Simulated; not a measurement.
Consider a 20-atom cell of (Li,Mg)(Nb,Ti)O3 started in the LiNbO3 type structure, site fractions Li 0.500, Mg 0.500, Nb 0.500, Ti 0.500, short-range order +0.33 in the first shell of the mixed sites (0 is random, a negative value favours unlike neighbours), space group Pc at the end. Its start:

```yaml
crystal:
  lattice:
    - [2.58891, -4.48413, 0.00000]
    - [2.58141, 1.49038, 4.65957]
    - [-5.17208, -2.98610, 4.66646]
  atoms:
    - { symbol: Li, position: [0.00429, 0.43211, 0.73897] }
    - { symbol: Mg, position: [0.50109, 0.92906, 0.20083] }
    - { symbol: Mg, position: [0.99891, 0.42906, 0.20083] }
    - { symbol: Li, position: [0.49571, 0.93211, 0.73897] }
    - { symbol: Ti, position: [0.99762, 0.00075, 0.99258] }
    - { symbol: Nb, position: [0.49882, 0.49536, 0.50921] }
    - { symbol: Nb, position: [0.00119, 0.99536, 0.50921] }
    - { symbol: Ti, position: [0.50238, 0.50075, 0.99258] }
    - { symbol: O, position: [0.68477, 0.21353, 0.58837] }
    - { symbol: O, position: [0.19646, 0.73487, 0.08658] }
    - { symbol: O, position: [0.17268, 0.36140, 0.44955] }
    - { symbol: O, position: [0.68434, 0.85058, 0.96814] }
    - { symbol: O, position: [0.12146, 0.05573, 0.76293] }
    - { symbol: O, position: [0.63393, 0.55820, 0.26862] }
    - { symbol: O, position: [0.81523, 0.71353, 0.58838] }
    - { symbol: O, position: [0.30354, 0.23487, 0.08658] }
    - { symbol: O, position: [0.32732, 0.86140, 0.44955] }
    - { symbol: O, position: [0.81566, 0.35058, 0.96814] }
    - { symbol: O, position: [0.86607, 0.05820, 0.26862] }
    - { symbol: O, position: [0.37854, 0.55572, 0.76293] }
```

Levels used, each named beside its values: PBE (plane waves to 420 eV, PAW); HSE06 (plane waves to 420 eV, PAW). Geometries and values that name no level are of the first. Spin–orbit coupling is left out; the runs are not spin-polarised; PBE gaps are too small against experiment. Its k-point mesh 4×4×3, Fermi–Dirac width 0.01 eV. HSE06 ran on meshes of its own (3×3×2); its edges and gaps are taken over the mesh and over extra points off it, mostly where PBE has its edges.

Predict the alloy's volume, bond lengths and gap.


```
Property                                                                                                                                                                                                                  Result
----------------------------------------------  --------------------------------------------------------------------------------------------------------------------------------------------------------------------------------
volume per atom                                                                                                                                                                                                         10.71 Å³
Mg–O bonds                                                                                                                                                                          2.119 Å on average, from 2.076 to 2.211 (12)
O–Ti bonds                                                                                                                                                                          2.028 Å on average, from 1.834 to 2.273 (12)
Nb–O bonds                                                                                                                                                                          2.018 Å on average, from 1.856 to 2.213 (12)
Li–O bonds                                                                                                                                                                           2.077 Å on average, from 2.008 to 2.194 (8)
check of the structure type                     not passed: over a tenth of the atoms count other neighbours than the ideal type within 1.2 times their shortest bond (scaled by covalent radii), so no mixing enthalpy is given
PBE gap over the mesh and listed points off it                                                                                                                                                                           3.41 eV
HSE06 gap (3×3×2 mesh)                                                                                                                                                                                                   4.87 eV
```
